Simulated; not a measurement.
The starting structures come from a database of crystals and need not be the phases stable at ambient conditions.

 Where the default PAW files enter, the runs use the earlier of the program's two default sets.

Given:

```
AlGaAs2
1.0
    4.01132     0.00000     0.00000
    2.00566     6.64751     0.00000
    2.00566     0.60514     3.42079
Al Ga As
1 1 2
Direct
  0.99976   0.00072   0.99976
  0.50014   0.49959   0.50014
  0.12484   0.62547   0.12484
  0.62528   0.12417   0.62528
```

Space group of this cell: R3m. The cell is taken as given.

All values below come from r2SCAN (plane waves, PAW).

The current runs along the normal of the first two printed vectors; no spin-orbit coupling. Scaled by the factor s: both lengths across the current (ions clamped). Meshes 10×10×10 and 8×6 across the current in all rows.

| s | mean pressure (GPa) | slowest mid-gap decay constant κ (1/Å) |
|---|---|---|
| 0.98 | 3.3 | 0.093 |
| 1.00 | 0.0 | 0.081 |
| 1.02 | -2.7 | ? |

**Question.** Take the slope of the slowest mid-gap decay constant κ against ln s from the two given rows, extrapolate to s = 1.02, and say what the run there gives.

**Answer.** Slope = (0.093 − 0.081) / ln 0.98 = -0.594 1/Å. The line gives 0.081 + (-0.594) × ln 1.02 = 0.069 1/Å. The run gives 0.067 1/Å, slightly under the line; the rounded values don't fix the size of this small difference well.
